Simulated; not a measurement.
Hf: response to strain

Start from Hf in the hcp (Mg type) structure (space group P6_3/mmc, No. 194; a = 3.204 Å, c = 5.073 Å; relaxed with 0.1 eV smearing). Axes: x lies along a and z along c of the hexagonal cell.

Strains are applied to the cell and any free atomic positions relax; under biaxial strain the out-of-plane vector relaxes too.

Level of theory: PBE (PAW; 420 eV plane waves; spin-orbit coupling left out).

Notes on the quantities. pressure: mean of the normal stresses, compression positive.

| variant | pressure | shortest interatomic distance | space group |
|---|---|---|---|
| base | 0.0 GPa | 3.139 Å | P6_3/mmc (No. 194) |
| biaxial strain −4.54 %, plane normal [001], relaxed out of plane | 6.7 GPa | 3.059 Å | P6_3/mmc (No. 194) |
| biaxial strain −3.36 %, plane normal [001], relaxed out of plane | 4.9 GPa | 3.096 Å | P6_3/mmc (No. 194) |
| biaxial strain −0.65 %, plane normal [001], relaxed out of plane | 0.9 GPa | 3.141 Å | P6_3/mmc (No. 194) |
| biaxial strain −0.48 %, plane normal [001], relaxed out of plane | 0.7 GPa | 3.141 Å | P6_3/mmc (No. 194) |
| biaxial strain +0.70 %, plane normal [001], relaxed out of plane | -0.9 GPa | 3.137 Å | P6_3/mmc (No. 194) |
| biaxial strain +3.34 %, plane normal [001], relaxed out of plane | -4.0 GPa | 3.131 Å | P6_3/mmc (No. 194) |
| isotropic strain +2.29 % | -6.4 GPa | 3.211 Å | P6_3/mmc (No. 194) |
| uniaxial strain ε_xx = −1.40 % | 1.5 GPa | 3.127 Å | Cmcm (No. 63) |
| uniaxial strain ε_zz = +2.00 % | -2.1 GPa | 3.180 Å | P6_3/mmc (No. 194) |

Stability against distortions was not tested. The final runs are not spin-polarised.
